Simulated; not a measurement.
```yaml
crystal:
  lattice:
    - [3.18417, 0.00000, 0.00000]
    - [0.00000, 3.18417, 0.00000]
    - [0.00000, 0.00000, 30.75904]
  atoms:
    - { symbol: Ga, position: [0.00000, 0.00000, 0.00383] }
    - { symbol: N, position: [0.50000, 0.00000, 0.04126] }
    - { symbol: Ga, position: [0.50000, 0.50000, 0.07861] }
    - { symbol: N, position: [0.00000, 0.50000, 0.11596] }
    - { symbol: Ga, position: [0.00000, 0.00000, 0.15330] }
    - { symbol: N, position: [0.50000, 0.00000, 0.19065] }
    - { symbol: Ga, position: [0.50000, 0.50000, 0.22799] }
    - { symbol: N, position: [0.00000, 0.50000, 0.26534] }
    - { symbol: Ga, position: [0.00000, 0.00000, 0.30269] }
    - { symbol: N, position: [0.50000, 0.00000, 0.34003] }
    - { symbol: Ga, position: [0.50000, 0.50000, 0.37747] }
    - { symbol: N, position: [0.00000, 0.50000, 0.41437] }
    - { symbol: In, position: [0.00000, 0.00000, 0.46081] }
    - { symbol: N, position: [0.50000, 0.00000, 0.50675] }
    - { symbol: In, position: [0.50000, 0.50000, 0.55270] }
    - { symbol: N, position: [0.00000, 0.50000, 0.59869] }
    - { symbol: In, position: [0.00000, 0.00000, 0.64466] }
    - { symbol: N, position: [0.50000, 0.00000, 0.69065] }
    - { symbol: In, position: [0.50000, 0.50000, 0.73663] }
    - { symbol: N, position: [0.00000, 0.50000, 0.78261] }
    - { symbol: In, position: [0.00000, 0.00000, 0.82860] }
    - { symbol: N, position: [0.50000, 0.00000, 0.87455] }
    - { symbol: In, position: [0.50000, 0.50000, 0.92049] }
    - { symbol: N, position: [0.00000, 0.50000, 0.96692] }
```

Level of theory: PBE (plane waves to 420 eV, PAW). No spin–orbit coupling; PBE gaps are too small against experiment. Its k-point mesh 10×10×1, Fermi–Dirac width 0.01 eV.

Question: This cell holds two materials in layers. Name them, and give its gap.

Answer: A (001) superlattice of 6 double layers of GaN and 6 of InN (both in the zinc blende type), in-plane lattice that of GaN strained by -1 %; the cell holds Ga6N12In6 (GaN and InN held in this type, which need not be the stable form).
| Quantity | Value |
|---|---|
| strain of bulk GaN held on this lattice, in plane and along the normal | -1.00 %, then +1.01 % |
| strain of bulk InN held on this lattice, in plane and along the normal | -10.81 %, then +12.02 % |
| PBE gap of the superlattice over the mesh and listed points off it | under 0.05 eV, a closing that PBE's small gaps can cause |
